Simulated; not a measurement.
# A computed series for B: response to strain and stress

Take B in a hypothetical α-gallium-type cell (space group Cmce, No. 64), relaxed at zero pressure, as the base. It is not boron's ground state, which is built of B₁₂ icosahedra.

```
CELL_PARAMETERS angstrom
      1.46896    -2.66222     0.00000
      1.46896     2.66222     0.00000
      0.00000     0.00000     3.26387
ATOMIC_POSITIONS crystal
  B  0.34406 0.65594 0.59016
  B  0.65594 0.34406 0.40984
  B  0.84406 0.15594 0.90984
  B  0.15594 0.84406 0.09016
```

Cartesian axes are those of the cell as printed.

Atoms relax in every strained cell; under biaxial strain the out-of-plane vector relaxes, under stress the whole cell.

Level of theory: DFT with PBE, PAW potentials and a 420 eV plane-wave cutoff, no SOC.

Notes on the quantities. energy relative to the base: free energy F.

| change | energy relative to the base | largest internal atomic displacement | pressure | shortest interatomic distance |
|---|---|---|---|---|
| base | 0 meV/atom | – | 0.0 GPa | 1.762 Å |
| biaxial strain +1.82 %, plane normal [001] | – | – | -8.3 GPa | 1.787 Å |
| isotropic strain −5.92 % | +193 meV/atom | 0.008 Å | 66.4 GPa | 1.665 Å |
| isotropic strain −2.16 % | +23 meV/atom | 0.003 Å | 19.3 GPa | 1.727 Å |
| isotropic strain −0.91 % | +4.0 meV/atom | 0.001 Å | 7.6 GPa | 1.747 Å |
| isotropic strain +3.60 % | +56 meV/atom | 0.007 Å | -23.1 GPa | 1.818 Å |
| isotropic strain +4.48 % | +84 meV/atom | 0.009 Å | -27.3 GPa | 1.832 Å |
| uniaxial strain ε_xx = +1.34 % | +2.0 meV/atom | 0.001 Å | -3.4 GPa | 1.764 Å |
| uniaxial strain ε_xx = +2.44 % | +6.4 meV/atom | 0.002 Å | -5.9 GPa | 1.765 Å |
| uniaxial strain ε_zz = −1.02 % | +1.4 meV/atom | – | 2.7 GPa | 1.760 Å |

For a metal this mesh is rough: anisotropic stresses are uncertain by several tenths of a GPa, and small strain energies follow. Relaxations keep the symmetry of their start, so a distortion to a lower symmetry or another phase is not found.
